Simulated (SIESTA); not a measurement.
**Short convergence ladders for As (R-3m, 2 atoms in the cell)**

```xyz
2
Lattice="3.6988 -1.8894 0.0000 3.6988 1.8894 0.0000 2.7336 0.0000 3.1270" Properties=species:S:1:pos:R:3 pbc="T T T"
As     2.3476     0.0000     0.7246
As     7.8314     0.0000     2.4172
```

Base method: GGA PBE, numerical atomic orbitals TZP, PseudoDojo PBE standard norm-conserving potentials (rewritten from UPF to PSML) in SIESTA.

Base settings: XC.functional = GGA; XC.authors = PBE; potentials = PseudoDojo PBE standard; PAO.BasisSize = TZP; PAO.EnergyShift = 0.01 Ry; MeshCutoff = 350 Ry; kgrid.MonkhorstPack = 4 4 4; OccupationFunction = FD; ElectronicTemperature = 0.1 eV; MaxSCFIterations = 150.

Core times come from one kind of shared machine, to one figure; runs under 30 s give none.

**The cutoff of the real-space grid**

The second cell is the first with its lattice scaled by 0.98.

The k-mesh stays at the base's, so the ladder's end is converged at best in this setting alone.

Only quantities that move along the ladder and can be compared are tabulated.

| MeshCutoff | free energy less the last step's (meV/atom) | energy of the compressed cell less the first (meV/atom) | pressure (GPa) | largest difference of a force vector from the last step's (eV/Å) |
|---|---|---|---|---|
| 193 Ry (199 Ry used) | -96.62 | 65.76 | 5.35 | 0.032 |
| 210 Ry (227 Ry used) | -66.24 | 62.45 | 4.89 | 0.006 |
| 280 Ry (287 Ry used) | -32.99 | 58.95 | 4.40 | 0.004 |
| 350 Ry (354 Ry used) | -17.39 | 57.44 | 4.17 | 0.004 |
| 473 Ry (510 Ry used) | -5.33 | 56.28 | 4.07 | 0.002 |
| 612 Ry (645 Ry used) | -2.05 | 55.90 | 4.04 | 0.000 |
| 840 Ry (906 Ry used) | 0.00 | 55.70 | 4.05 | 0.000 |

Coarsest MeshCutoff that holds the forces within 0.02 eV/Å of the last step, with all finer ones: 210 Ry (227 Ry used); the step before is off by 0.032 eV/Å.

Coarsest MeshCutoff that holds the free energy within 1 meV/atom: not settled: the last two steps still differ by 2.1 meV/atom, over half the tolerance, so the ladder does not show it.

Coarsest MeshCutoff that holds the pressure within 0.05 GPa of the last step, with all finer ones: 473 Ry (510 Ry used); the step before is off by 0.12 GPa.

**The cutoff at other values, with the same potential**

The second cell is the first with its lattice scaled by 0.98. SIESTA picks the real-space grid for each cell anew, so the two cells can get different numbers of grid points at one MeshCutoff.

The k-mesh stays at the base's, so the ladder's end is converged at best in this setting alone.

Only quantities that move along the ladder and can be compared are tabulated.

| MeshCutoff | free energy less the last step's (meV/atom) | energy of the compressed cell less the first (meV/atom) | pressure (GPa) | largest difference of a force vector from the last step's (eV/Å) |
|---|---|---|---|---|
| 158 Ry (199 Ry used) | -96.05 | 65.76 | 5.35 | 0.031 |
| 245 Ry (287 Ry used) | -32.42 | 58.95 | 4.40 | 0.003 |
| 298 Ry (354 Ry used) | -16.82 | 43.35 | 4.17 | 0.003 |
| 525 Ry (553 Ry used) | -3.32 | 54.84 | 4.09 | 0.001 |
| 700 Ry (797 Ry used) | 0.00 | 55.76 | 4.06 | 0.000 |

Coarsest MeshCutoff that holds the forces within 0.01 eV/Å of the last step, with all finer ones: 245 Ry (287 Ry used); the step before is off by 0.031 eV/Å.

Coarsest MeshCutoff that holds the pressure within 0.5 GPa of the last step, with all finer ones: 245 Ry (287 Ry used); the step before is off by 1.3 GPa.

The dip in the energy of the compressed cell less the first at 298 Ry (43.35 meV/atom) is an artefact of such a change of grid between the two cells, and 525 Ry shows a weaker one. At MeshCutoff = 350 Ry, where the first cell has the same grid as at 298 Ry, the difference is 57.44 meV/atom.

**The relaxed cell against the cutoff**

On As (R-3m, 2 atoms in the cell): atoms on their sites.

In this ladder: MD.TypeOfRun = CG; MD.Steps = 40; MD.MaxForceTol = 0.02 eV/Ang; MD.VariableCell = true; MD.MaxStressTol = 0.05 GPa.

The k-mesh stays at the base's, so the ladder's end is converged at best in this setting alone.

Only quantities that move along the ladder and can be compared are tabulated.

| MeshCutoff | relaxed volume (Å³/atom) | relaxation steps | core time / last (rough) |
|---|---|---|---|
| 175 Ry (183 Ry used) | 23.876 | 38 | 0.3 |
| 210 Ry (224 Ry used) | 23.242 | 21 | 0.1 |
| 245 Ry (296 Ry used) | 22.801 | 24 | 0.2 |
| 420 Ry (540 Ry used) | 22.608 | 33 | 0.4 |
| 525 Ry (540 Ry used) | 22.600 | 29 | 0.4 |
| 700 Ry (848 Ry used) | 22.537 | 30 | 1 |

Coarsest MeshCutoff that holds the relaxed volume within 0.113 Å³/atom: not settled: the last two steps still differ by 0.064 Å³/atom, over half the tolerance, so the ladder does not show it.

At the lowest cutoff the cell relaxes to a volume 5.9 % larger than at the highest.

On the base run: the starting cell has typed, rounded lattice constants, without a prior relaxation at this level. Its lattice was rescaled by up to half a per cent. One atom was moved a little off its site on purpose. Values carry the incompleteness of an atom-centred basis.

Left out of this page: 1 run of the series unsound by tests on forces, stress, charge or solver warnings; 2 runs of the series failed or unconverged; 5 runs of the series outside the window shown, repeating another row's setting, or not comparable.
